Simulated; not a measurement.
## InP, response to strain

The parent structure is InP in the zinc blende structure (space group F-43m, No. 216; a = 5.879 Å). Axes: x, y, z lie along the cube axes.

Strains are applied to the cell and any free atomic positions relax; under biaxial strain the out-of-plane vector relaxes too; under stress the whole cell relaxes.

The values are results of PBEsol (PAW; 420 eV plane waves; without spin-orbit coupling), earlier PAW set, not measurements.

Candidates:
(a) biaxial strain −3.70 %, plane normal [001], relaxed out of plane
(b) uniaxial stress, 5 GPa compression along z
(c) uniaxial strain ε_zz = +3.12 %
(d) tensor shear ε_xy = +0.57 %

For the base:

* **Band gap**: 0.57 eV

**Question.** Order them by band gap, highest first.

**Answer.** (a) biaxial strain −3.70 %, plane normal [001], relaxed out of plane (0.59 eV), (d) tensor shear ε_xy = +0.57 % (0.53 eV), (c) uniaxial strain ε_zz = +3.12 % (0.35 eV), (b) uniaxial stress, 5 GPa compression along z (0.21 eV)

Stability under load was not tested beyond the relaxation. A zero or small gap of InP under uniaxial stress, 5 GPa compression along z can be the functional's error rather than a property of the material.
